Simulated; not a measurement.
Reference: InP (F-43m), r2SCAN with spin-orbit coupling, rigid bands (plane waves, PAW); axes and stresses refer to this cell.

```
InP
1.0
    0.00000     2.93899     2.93899
    2.93899     0.00000     2.93899
    2.93899     2.93899     0.00000
In P
1 1
Direct
  0.00000   0.00000   0.00000
  0.25000   0.25000   0.25000
```

The electron conductivity mass is 0.089 mₑ, the band gap comes out as 1.09 eV and the Seebeck coefficient, n-type 1e19 cm⁻³ is -59 μV/K.

| Change | electron conductivity mass | band gap | Seebeck coefficient, n-type 1e19 cm⁻³ |
|---|---|---|---|
| biaxial stress in (111) of 3 GPa (compression positive) | 0.098 mₑ | 1.13 eV | -64 μV/K |
| hydrostatic pressure of -2 GPa (compression positive) | 0.078 mₑ | ___ | -53 μV/K |
| hydrostatic pressure of 2 GPa (compression positive) | 0.099 mₑ | ___ | -64 μV/K |
| hydrostatic pressure of 4 GPa (compression positive) | 0.108 mₑ | 1.40 eV | ___ |
| uniaxial stress along [111] of 1 GPa (compression positive) | 0.091 mₑ | 1.08 eV | -60 μV/K |
| uniaxial stress along [111] of 3 GPa (compression positive) | 0.094 mₑ | 1.01 eV | ___ |

Question: Fill in the missing entries.

Answer: 
- hydrostatic pressure of -2 GPa (compression positive), band gap: 0.90 eV
- hydrostatic pressure of 2 GPa (compression positive), band gap: 1.25 eV
- hydrostatic pressure of 4 GPa (compression positive), Seebeck coefficient, n-type 1e19 cm⁻³: -68 μV/K
- uniaxial stress along [111] of 3 GPa (compression positive), Seebeck coefficient, n-type 1e19 cm⁻³: -61 μV/K

Masses are for dilute carriers at 300 K, harmonic means over directions unless an axis is named. Seebeck coefficients are for the stated density at 300 K, with one relaxation time for all states and whether or not that doping can be reached. Stresses and pressures are the targets of the relaxation.  The structure type is held under load, also where the real crystal would transform.
